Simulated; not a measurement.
**Octahedral-to-tetrahedral hop of interstitial H in fcc Rh, neutral cell**

Defect migration in fcc Rh: interstitial H, neutral cell. All values below come from PBE, PAW (plane waves to 420 eV).

Settings: 32 host sites, the relaxed PBE lattice, a 2×2×2 k-point mesh shifted by half a step, smearing 0.10 eV, spin-restricted, no image-charge correction. No zero-point or tunnelling terms. Sites that were not tried may lie lower.

Barriers: single points on a 4×4×4 k-point mesh shifted by half a step at the bands' geometries.

| Route | Start site over the lowest site run (eV) | Hop (Å) | Forward barrier (eV) | Backward barrier (eV) | Neighbours at the start | Neighbours at the saddle | Saddle order | Forward, on the band's own sampling (eV) |
|---|---|---|---|---|---|---|---|---|
| one H atom jumps by itself | 0.00 | 1.65 | 0.40 | 0.12 | 3 Rh at 1.95, 3 Rh at 1.96 Å | 3 Rh at 1.69 Å | not checked, on a symmetry element | 0.39 |

The hop starts at the octahedral site and ends at the tetrahedral one (4 Rh at 1.75 Å), which lies higher. The path comes from a CI-NEB run.  A band can be held on a symmetry element, so unchecked saddle points there may be too high.
